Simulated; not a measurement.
## C: response to strain

Take C in the diamond structure (space group Fd-3m, No. 227; a = 3.572 Å) as the base. Axes: x, y, z lie along the cube axes.

Strains are applied to the cell and any free atomic positions relax.

Level of theory: PBE (plane waves to 420 eV, PAW, no SOC).

Notes on the quantities. pressure: mean of the normal stresses, compression positive.

```json
[
 {"variant": "base", "pressure": "0.00 GPa", "gap character": "–", "electron mass": "1.7 mₑ along k, 0.29 mₑ across (off the special points)", "smallest direct gap": "5.58 eV"},
 {"variant": "uniaxial strain ε_zz = −3.00 %", "pressure": "13.97 GPa", "gap character": "indirect, Γ → k = (3/8, 3/8, 0) in the run's primitive reciprocal basis", "electron mass": "1.5 mₑ along k, 0.29 mₑ across (off the special points)", "smallest direct gap": "5.12 eV"},
 {"variant": "uniaxial strain ε_zz = −2.50 %", "pressure": "11.50 GPa", "gap character": "indirect, Γ → k = (3/8, 3/8, 0) in the run's primitive reciprocal basis", "electron mass": "1.5 mₑ along k, 0.29 mₑ across (off the special points)", "smallest direct gap": "5.20 eV"},
 {"variant": "uniaxial strain ε_zz = −2.00 %", "pressure": "9.09 GPa", "gap character": "indirect, Γ → k = (3/8, 3/8, 0) in the run's primitive reciprocal basis", "electron mass": "1.5 mₑ along k, 0.29 mₑ across (off the special points)", "smallest direct gap": "5.27 eV"},
 {"variant": "uniaxial strain ε_zz = −1.50 %", "pressure": "6.74 GPa", "gap character": "indirect, Γ → k = (3/8, 3/8, 0) in the run's primitive reciprocal basis", "electron mass": "1.5 mₑ along k, 0.29 mₑ across (off the special points)", "smallest direct gap": "5.35 eV"},
 {"variant": "uniaxial strain ε_zz = −0.50 %", "pressure": "2.19 GPa", "gap character": "indirect, Γ → Γ–M (71 % along)", "electron mass": "1.7 mₑ along k, 0.29 mₑ across (off the special points)", "smallest direct gap": "5.51 eV"},
 {"variant": "uniaxial strain ε_zz = +1.00 %", "pressure": "-4.22 GPa", "gap character": "indirect, Γ → Γ–X (75 % along)", "electron mass": "1.5 mₑ along k, 0.29 mₑ across (off the special points)", "smallest direct gap": "5.46 eV"},
 {"variant": "uniaxial strain ε_zz = +1.50 %", "pressure": "-6.26 GPa", "gap character": "indirect, Γ → Γ–X (75 % along)", "electron mass": "1.5 mₑ along k, 0.29 mₑ across (off the special points)", "smallest direct gap": "5.41 eV"},
 {"variant": "uniaxial strain ε_zz = +2.00 %", "pressure": "-8.25 GPa", "gap character": "indirect, Γ → Γ–X (75 % along)", "electron mass": "1.5 mₑ along k, 0.29 mₑ across (off the special points)", "smallest direct gap": "5.35 eV"},
 {"variant": "uniaxial strain ε_zz = +3.00 %", "pressure": "-12.08 GPa", "gap character": "indirect, Γ → Γ–X (75 % along)", "electron mass": "1.6 mₑ along k, 0.29 mₑ across (off the special points)", "smallest direct gap": "5.24 eV"}
]
```

Masses are band curvatures over ±0.01 Å⁻¹ around the edge. Along k means along the line from Γ to the band edge. Stability against distortions was not tested. Labels are those of the standard path for the cell's own space group.

The program is a quantum-chemistry and plane-wave code.
